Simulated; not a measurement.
An input (r2SCAN+rVV10, PAW, cutoff 500 eV, no spin-orbit coupling):

Input:
```yaml
crystal:
  lattice:
    - [3.5399842173, 0, 0]
    - [-1.7699921086, 3.0657162611, 0]
    - [0, 0, 12.9745221903]
  atoms:
    - { symbol: Se, position: [0, 0, 0.1406608904] }
    - { symbol: Ti, position: [0.6666666667, 0.3333333333, 0.2579373728] }
    - { symbol: Se, position: [0.3333333333, 0.6666666667, 0.3755031582] }
    - { symbol: Se, position: [0.6666666667, 0.3333333333, 0.6244968418] }
    - { symbol: Ti, position: [0.3333333333, 0.6666666667, 0.7420626272] }
    - { symbol: Se, position: [0, 0, 0.8593391096] }
basis: { ecutwfc: 500, ecutrho_ratio: 4, xc_grid: 4, fft_grid_basis: typed }
kpoints: { mp_grid: { grid: [15, 15, 4] } }
hamiltonian:
  xc: r2scan
  dispersion: rvv10
  pseudopotentials: { kind: paw }
scf: { occupations: { method: fermi_dirac, width: 0.05 }, convergence: { dr2_threshold: 0.0000000006 } }
output: { forces: true, stress: true }
checkpoint: { write: state.ck, write_every: 1000 }
```

### Question
Which symmetry and how many k-points will the program report, and about how many plane waves at Γ?

### Answer
Space group P-3m1 (ITA 164) with 12 operations, k-points 100 of 900, and 3599 plane waves at Γ.

Whether these cells are dynamically stable was not tested. The final runs are not spin-polarised. The cell was made from TiSe2 in the CdI2 type structure (space group P-3m1, No. 164; layered, stacked along the Cartesian z axis) by this change: the layers are restacked (two layers a cell, second shifted by a/√3 one way, start P-3m1; a/√3 is a third of the long diagonal of a hexagonal layer's cell, and shifts in brackets are in units of the in-plane vectors) and relaxed.
